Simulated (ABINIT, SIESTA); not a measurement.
A SIESTA input for a self-consistent single point of Na (P6_3/mmc, 4 atoms in the cell) (DFT, GGA PBE, numerical atomic orbitals DZP, PseudoDojo PBE standard norm-conserving potentials (rewritten from UPF to PSML)):

```
# files in the folder: Na.psml (PseudoDojo PBE standard)
SystemName  Na
SystemLabel Na

NumberOfAtoms                4
NumberOfSpecies              1
%block ChemicalSpeciesLabel
  1 11 Na
%endblock ChemicalSpeciesLabel
LatticeConstant              1.0 Ang
%block LatticeVectors
     4.520946000    0.000000000    0.000000000
    -2.260473000    3.915254000    0.000000000
     0.000000000    0.000000000    8.486927000
%endblock LatticeVectors
AtomicCoordinatesFormat      ScaledCartesian
%block AtomicCoordinatesAndAtomicSpecies
     2.260475260    1.305083362    6.365195250  1
    -0.000002260    2.610170638    2.121731750  1
     0.000000000    0.000000000    0.000000000  1
     0.000000000    0.000000000    4.243463500  1
%endblock AtomicCoordinatesAndAtomicSpecies

XC.functional                GGA
XC.authors                   PBE
PAO.BasisSize                DZP
PAO.EnergyShift              0.01 Ry
MeshCutoff                   400 Ry
%block kgrid.MonkhorstPack
    6   0   0  0.0
    0   6   0  0.0
    0   0   3  0.0
%endblock kgrid.MonkhorstPack
OccupationFunction           FD
ElectronicTemperature        0.1 eV

MaxSCFIterations             150
SCF.Mixer.Method             Pulay
SCF.Mixer.Weight             0.25
SCF.Mixer.History            6
SCF.DM.Tolerance             1.0E-05
Diag.ParallelOverK           true
WriteForces                  true
```

Write the same calculation as an input for ABINIT.

One input that does it (others would too):

```
# Na, JTH v2.0 PBE PAW
pp_dirpath "./"
pseudos "Na.GGA_PBE-JTH.xml"
acell 4.5209459508 4.5209459508 8.4869270000 Angstrom
rprim
         1.0000000000    0.0000000025    0.0000000000
        -0.5000000022    0.8660254025    0.0000000000
         0.0000000000    0.0000000000    1.0000000000
natom 4
ntypat 1
znucl 11
typat 1 1 1 1
xcart
         4.2716748294    2.4662526270   12.0284757523
        -0.0000000124    4.9325052325    4.0094919174
         0.0000000000    0.0000000000    0.0000000000
         0.0000000000    0.0000000000    8.0189838348
ecut 60 Ry
pawecutdg 120 Ry
pawxcdev 0
ixc 11
occopt 3
tsmear 0.1 eV
nband 24
kptopt 1
ngkpt 6 6 3
nshiftk 1
shiftk 0 0 0
nstep 80
tolvrs 1.0e-11
prtwf 0
prtden 0
prtvol 1
enunit 1
```

Basis, cutoffs, solver keys and any potentials are the target program's own. This input uses DFT, PBE, plane waves, PAW (JTH v2.0 PBE PAW). Both were run: pressure 0.53 GPa in SIESTA and 0.15 in ABINIT.

On SIESTA: the starting cell comes from a database of computed structures (which also holds hypothetical and non-ambient phases and stackings), without a prior relaxation at this level. For this run, on top of that: lattice scaled by 0.98. Values carry the incompleteness of an atom-centred basis.

On ABINIT: the starting cell comes from a database of computed structures (which also holds hypothetical and non-ambient phases and stackings), without a prior relaxation at this level. For this run, on top of that: lattice scaled by 0.98.
